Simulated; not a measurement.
The reference is PbTiO3 (space group P4mm, No. 99).

```xyz
5
Lattice="3.8426 0.0000 0.0000 0.0000 3.8426 0.0000 0.0000 0.0000 4.4859" Properties=species:S:1:pos:R:3 pbc="T T T"
Ti     1.9213     1.9213     2.1310
Pb     0.0000     0.0000     0.1057
O      1.9213     1.9213     3.8721
O      1.9213     0.0000     1.6692
O      0.0000     1.9213     1.6692
```

Cartesian axes are those of the cell as printed.

Computed with r2SCAN, without spin-orbit coupling, earlier PAW set.

Strains are applied to the cell and any free atomic positions relax; under biaxial strain the out-of-plane vector relaxes too.

One change was made to it. Results:

The band gap shrinks by 0.04 eV (2.16 eV → 2.12 eV); the pressure (mean of the normal stresses, compression positive) goes from zero to -1.37 GPa.

### Question
Name the change that was made.
A. biaxial strain +1.67 %, plane normal [001], relaxed out of plane
B. uniaxial strain ε_yy = −1.13 %
C. isotropic strain +2.31 %

### Answer
A, biaxial strain +1.67 %, plane normal [001], relaxed out of plane. For comparison, the pressure in the other runs: uniaxial strain ε_yy = −1.13 % gives 1.52 GPa; isotropic strain +2.31 % gives -5.87 GPa.

With Pb present, leaving out spin-orbit coupling can change the band edges. No phonon test of stability was made. All final runs are without spin polarisation.
